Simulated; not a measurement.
# Hg3S2F2 (I2₁3, No. 199; start COD 1528807): smallest direct gap on the k points sampled by level of theory

No measured value is used here.

| level (code) | value (eV) | cell (Å³/atom) |
|---|---|---|
| LDA | ___ | 18.10 |
| PBEsol | 2.17 | 19.22 |
| r²SCAN | 2.67 | 19.56 |

**Question.** Complete the blanks.

**Answer.** 
- LDA, value (eV): 2.25

Computed values are for a static lattice. Levels without +SOC have no spin–orbit coupling; where heavier elements are present it shifts gaps, mostly down, and can invert bands.  LDA, PBEsol, r²SCAN: the relaxation could not lower the start's symmetry, so the cell can be a saddle point above a distorted one. Each level is taken at its own relaxed cell. Cutoffs differ between the levels. The program's density-functional and Hartree–Fock values are scalar-relativistic unless marked +SOC, with PAW data made under PBE.
